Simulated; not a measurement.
The parent structure is SnSe in the GeS type structure (space group Pnma, No. 62; a = 11.2301 Å, b = 4.1117 Å, c = 4.2372 Å). Axes: x, y, z lie along a, b, c of the conventional cell.

It is then changed as follows: compressive biaxial strain of 0.72 % in the plane normal to [001], as in epitaxy on a mismatched substrate; the out-of-plane cell vector and the atoms relax.

Levels (PAW): PBEsol-D3(BJ) (420 eV, spin-orbit coupling left out); r2SCAN (500 eV, no spin-orbit coupling); HSE06 (420 eV, no spin-orbit coupling).

At the geometry relaxed with PBEsol-D3(BJ), these levels gave the following band gaps, in shuffled order: (a) 0.36 eV, (b) 0.55 eV, (c) 0.23 eV.

Match each gap to its level.

(a) r2SCAN; (b) HSE06; (c) PBEsol-D3(BJ).

Single points use the geometry relaxed with PBEsol-D3(BJ). HSE06 was sampled on its mesh, a few special points and the semilocal edge points, so its gap is an upper bound. Whether these cells are dynamically stable was not tested. The program warned that a D3 coordination switch lies within reach, so dispersion energies are less smooth here. A zero or small gap of SnSe can be the functional's error rather than a property of the material.
